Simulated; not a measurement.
The parent structure is GaAs in the zinc blende structure (space group F-43m, No. 216; a = 5.746 Å).

The other end (x = 1) is AlAs in the zinc blende structure (space group F-43m, No. 216): 23.50 Å³/atom, gap 1.50 eV.

Computed with PBE, no spin-orbit coupling.

Base values:

The band gap is 0.16 eV and the shortest interatomic distance comes out as 2.488 Å.

Modification: a fraction x = 0.333 of the Ga sites is given to Al, ordered in a cell of 6 atoms (starting symmetry P3m1) and fully relaxed.

Starting cell:

```yaml
crystal:
  lattice:
    - [-2.86994, 0.00000, -2.86994]
    - [2.86994, -2.86994, 0.00000]
    - [-5.73989, -5.73989, 5.73989]
  atoms:
    - { symbol: As, position: [0.00000, 0.00000, 0.75000] }
    - { symbol: As, position: [0.33333, 0.66667, 0.41667] }
    - { symbol: As, position: [0.66667, 0.33333, 0.08333] }
    - { symbol: Ga, position: [0.00000, 0.00000, 0.00000] }
    - { symbol: Al, position: [0.33333, 0.66667, 0.66667] }
    - { symbol: Ga, position: [0.66667, 0.33333, 0.33333] }
```

Problem. Predict the new electron mass, band gap and shortest interatomic distance.

Solution. The electron mass amounts to 0.041 mₑ along c, 0.034 mₑ across (at Γ); the band gap increases by 0.37 eV, from 0.16 eV to 0.53 eV; the shortest interatomic distance decreases by 0.007 Å (2.488 Å → 2.481 Å).

These are small ordered cells, not random alloys; other orderings at the same x differ. Effective masses come from finite differences of ±0.01 Å⁻¹. Stability against distortions was not tested. A zero or small gap of GaAs can be the functional's error rather than a property of the material.
